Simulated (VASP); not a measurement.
# TaC: stress against strain

TaC (rock salt, Fm-3m, 11.229 Å³/atom and stress up to 0.03 GPa in the relaxed cell, cube axes along x, y and z) under a strain ε along a cube axis (axis z), the other axes held. PBE in VASP (plane waves, PAW), 600 eV, 18×18×18 Γ-centred mesh, Methfessel-Paxton smearing 0.10 eV; ions are relaxed, or left where forces stay under 0.02 eV/Å, within the symmetry of each cell. Stress is positive for a compressed cell.

Here s stands for strain and y for stress zz.

| strain (%) | stress zz (GPa) |
|---|---|
| -3.00 | ? |
| -1.50 | 10.81 |
| -1.00 | 6.96 |
| -0.50 | 3.37 |
| 0.00 | -0.03 |
| 0.50 | -3.30 |
| 1.00 | -6.45 |
| 1.50 | -9.51 |

Taking a straight line for y over the 7 complete rows: Means: s 0, y 0.264. About the means, the sum of products is -47.225 and the sum of squares of s is 7.0000; the slope is their ratio. Least squares gives y = 0.264 - 6.7464·s. Residuals (row less fit): 0.426, -0.050, -0.267, -0.294, -0.191, 0.032, 0.346; standard error 0.316 (degrees of freedom: 5). The slope gives the elastic constant C11 = about 670 GPa.

Q: Predict the withheld y at s = -3.00 from the fit, and compare with the calculation.

A: y = 0.264 - 6.7464 × (-3.0) = 20.503 GPa. The calculation gives 24.50 GPa, 3.997 GPa above the prediction (11.8 % of the range of y in the table). The row lies outside the fitted rows, so this is an extrapolation. From the scatter of the fitted rows alone, a prediction at this place has a standard error of 0.492 GPa, so the miss is 8.1 times that.

A polynomial of degree 2 through the 12 other runs of the series gives 23.56 there, so most of the miss is curvature that the fit leaves out. In a metal these values are sensitive to mesh and smearing; energies are taken to zero smearing, stresses follow the free energy. For TaC: the electron count is odd and the run is not spin-polarised, which forces a metal. Rows are the converged runs of the series near zero and its far end, less any whose ions stayed unrelaxed beside relaxed ones; series whose fitted rows scatter by over a few per cent of the range, as at a crossing or softening among them, aren't shown in this form. Most that stay on the fit to the last digits aren't either.
